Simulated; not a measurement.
Antifluorite Na2O, treated with HSE06-D3(BJ) (PAW).

Run with plane-wave cutoff 460 eV, 8×8×8 k mesh, Fermi–Dirac smearing 0.01 eV, scalar-relativistic PAW data made under PBE.

Computed at the level's own relaxed cell.

```
CELL_PARAMETERS angstrom
      0.00000     2.68887     2.68887
      2.68887     0.00000     2.68887
      2.68887     2.68887     0.00000
ATOMIC_POSITIONS crystal
  Na 0.25000 0.25000 0.25000
  Na 0.75000 0.75000 0.75000
  O  0.00000 0.00000 0.00000
```

### Question
List the 11 lowest band energies at Γ above −25 eV (eV, relative to the valence band maximum), grouping those that round alike.

### Answer
At Γ: -23.68 (×3), -23.42 (×3), -16.16, -0.01 (×3), 3.81.

Note: the run warned that its exchange threshold was loose for the stress.

The program is a code for electronic structure.
